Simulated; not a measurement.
## Hypothetical rock salt YSi: response to strain

Take YSi in the rock salt structure (space group Fm-3m, No. 225; a = 5.834 Å; a hypothetical phase, not in the database extracts checked) as the base. Axes: x, y, z lie along the cube axes.

Strains are applied to the cell and any free atomic positions relax; under biaxial strain the out-of-plane vector relaxes too; under stress the whole cell relaxes.

The values are results of r2SCAN, PAW, 500 eV (no spin-orbit coupling), not measurements.

Notes on the quantities. pressure: mean of the normal stresses, compression positive; energy relative to the base: free energy F.

| variant | pressure | energy relative to the base | volume per atom | space group |
|---|---|---|---|---|
| base | 0.0 GPa | 0 meV/atom | 24.83 Å³ | Fm-3m (No. 225) |
| biaxial strain −0.38 %, plane normal [001], relaxed out of plane | 0.5 GPa | +0.4 meV/atom | 24.66 Å³ | I4/mmm (No. 139) |
| biaxial strain +3.28 %, plane normal [001], relaxed out of plane | -3.2 GPa | +27 meV/atom | 26.26 Å³ | I4/mmm (No. 139) |
| biaxial strain +4.17 %, plane normal [001], relaxed out of plane | -3.9 GPa | +42 meV/atom | 26.65 Å³ | I4/mmm (No. 139) |
| biaxial strain −0.60 %, plane normal [111], relaxed out of plane | 0.0 GPa | 0.0 meV/atom | 24.83 Å³ | R-3m (No. 166) |
| biaxial strain +0.39 %, plane normal [111], relaxed out of plane | 0.0 GPa | 0.0 meV/atom | 24.82 Å³ | R-3m (No. 166) |
| isotropic strain −1.88 % | 4.3 GPa | +18 meV/atom | 23.45 Å³ | Fm-3m (No. 225) |
| uniaxial strain ε_xx = −0.16 % | 0.1 GPa | 0.0 meV/atom | 24.79 Å³ | I4/mmm (No. 139) |
| uniaxial stress, 5 GPa compression along x | – | +10 meV/atom | 24.30 Å³ | I4/mmm (No. 139) |
| uniaxial stress, 8 GPa compression along x | – | +24 meV/atom | 24.04 Å³ | I4/mmm (No. 139) |

Without a gap, meshes like the base's 14×14×14 leave anisotropic stresses uncertain by several tenths of a GPa, and small strain energies with them. The two [111] rows show almost no resistance to a trigonal shear: the cubic base, held by its symmetry, may be unstable to it, which this mesh can't settle. Stability under load was not tested beyond the relaxation. All final runs are without spin polarisation. An odd electron count without spin: YSi. Whether it is magnetic at this level was not tested.
